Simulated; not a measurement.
Band offset of GaAs/GaAs0.125P0.875 (001) on GaP by the potential line-up, from a (001) superlattice of 6 double layers of GaAs and 6 of GaAs0.125P0.875 (both in the zinc blende type), in-plane lattice that of GaP; the cell holds Ga48As27P21 (the alloy is one fixed pattern in a 16-atom cell, repeated, and so ordered). Offsets are the edge of GaAs0.125P0.875 less that of GaAs.

Values marked by level come from PBE (plane waves to 420 eV, PAW); HSE06 (plane waves to 420 eV, PAW). Geometries and values that name no level are of the first. Spin–orbit coupling is left out; PBE gaps are too small against experiment. Its k-point mesh 4×4×1, Fermi–Dirac width 0.01 eV. HSE06 ran on meshes of its own (5×5×4, 2×2×3); its edges and gaps are taken over the mesh and over extra points off it, mostly where PBE has its edges.

| quantity (eV) | GaAs | GaAs0.125P0.875 |
|---|---|---|
| valence edge over the bulk's mean potential (HSE06) | 1.722 | 2.776 |
| conduction edge over the same (HSE06) | 2.943 | 4.906 |

In the superlattice the mean electrostatic potential energy in GaAs0.125P0.875 lies -1.570 eV against that in GaAs (PBE).

Q: Work out the offsets and the type of alignment.

A: Valence: 2.776 − (1.722) + (-1.570) = -0.516 eV. Conduction: 4.906 − (2.943) + (-1.570) = +0.393 eV. The junction is type I (straddling).
